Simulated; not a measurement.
A structure of HfO2 (baddeleyite start, 24-atom cell) (held in this type by symmetry, stable or not) off equilibrium:

```
CELL_PARAMETERS angstrom
      4.21801     0.00000     5.20295
     -5.09418     5.15064     0.00000
     -5.09418    -5.15064     0.00000
ATOMIC_POSITIONS crystal
  Hf 0.71587 0.93904 0.48385
  Hf 0.71587 0.43904 0.98385
  Hf 0.28413 0.56097 0.01616
  Hf 0.28413 0.06097 0.51616
  Hf 0.78413 0.01615 0.06096
  Hf 0.78413 0.51615 0.56096
  Hf 0.21587 0.48384 0.43903
  Hf 0.21587 0.98384 0.93903
  O  0.97935 0.13964 0.39567
  O  0.97935 0.63964 0.89567
  O  0.02065 0.36035 0.10432
  O  0.02065 0.86035 0.60432
  O  0.52065 0.60432 0.36035
  O  0.52065 0.10432 0.86035
  O  0.47935 0.89568 0.13965
  O  0.47935 0.39568 0.63965
  O  0.34712 0.80519 0.47944
  O  0.34712 0.30519 0.97944
  O  0.65288 0.69481 0.02056
  O  0.65288 0.19481 0.52056
  O  0.15288 0.52056 0.69481
  O  0.15288 0.02056 0.19481
  O  0.84712 0.97944 0.80519
  O  0.84712 0.47944 0.30519
```

These are r2SCAN (plane waves to 500 eV, PAW) values and carry that method's errors. Spin–orbit coupling is left out. Its k-point mesh 4×4×4, Fermi–Dirac width 0.01 eV.

Problem. What forces act on the atoms (eV/Å, in the order given), and what is the pressure?

Solution. 
| atom | Fx | Fy | Fz |
|---|---|---|---|
| Hf1 | -3.411 | -0.306 | -1.117 |
| Hf2 | -3.411 | -0.306 | -1.117 |
| Hf3 | 3.411 | 0.306 | 1.117 |
| Hf4 | 3.411 | 0.306 | 1.117 |
| Hf5 | 3.411 | -0.306 | 1.117 |
| Hf6 | 3.411 | -0.306 | 1.117 |
| Hf7 | -3.411 | 0.306 | -1.117 |
| Hf8 | -3.411 | 0.306 | -1.117 |
| O9 | 0.087 | 0.005 | 0.109 |
| O10 | 0.087 | 0.005 | 0.109 |
| O11 | -0.087 | -0.005 | -0.109 |
| O12 | -0.087 | -0.005 | -0.109 |
| O13 | -0.087 | 0.005 | -0.109 |
| O14 | -0.087 | 0.005 | -0.109 |
| O15 | 0.087 | -0.005 | 0.109 |
| O16 | 0.087 | -0.005 | 0.109 |
| O17 | 0.641 | -0.038 | 0.160 |
| O18 | 0.641 | -0.038 | 0.160 |
| O19 | -0.641 | 0.038 | -0.160 |
| O20 | -0.641 | 0.038 | -0.160 |
| O21 | -0.641 | -0.038 | -0.160 |
| O22 | -0.641 | -0.038 | -0.160 |
| O23 | 0.641 | 0.038 | 0.160 |
| O24 | 0.641 | 0.038 | 0.160 |

Pressure: 1.66 GPa.
